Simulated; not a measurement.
Take CsSnI3 in the cubic perovskite structure (space group Pm-3m, No. 221; a = 6.1304 Å) as the base.

One thing is altered: every lattice vector is stretched by 3.43 %; the atoms relax in the strained cell.

Levels (PAW): PBEsol (420 eV, without spin-orbit coupling); r2SCAN (500 eV, without spin-orbit coupling); HSE06 (420 eV, no spin-orbit coupling).

One geometry, relaxed with PBEsol, under each level:

| level | band gap | lowest conduction level above the VBM at special points | pressure |
|---|---|---|---|
| PBEsol | 0.54 eV | R 0.54 eV; M 0.96 eV; X 1.27 eV; Γ 2.39 eV | -1.44 GPa |
| r2SCAN | 0.71 eV | R 0.71 eV; M 1.11 eV; X 1.40 eV; Γ 2.83 eV | -0.88 GPa |
| HSE06 | 0.95 eV | R 0.95 eV; M 1.38 eV; X 1.71 eV; Γ 3.00 eV | – |

Single points use the geometry relaxed with PBEsol. Their cutoffs differ, which shifts pressures a little. The hybrid gap comes from the SCF mesh plus the semilocal run's edge points and a few special points and is an upper bound. Spin-orbit coupling, missing from the scalar runs, can matter with I. Stability against distortions was not tested. Many cubic perovskites are stable only at high temperature; tilts and polar distortions were not tested.
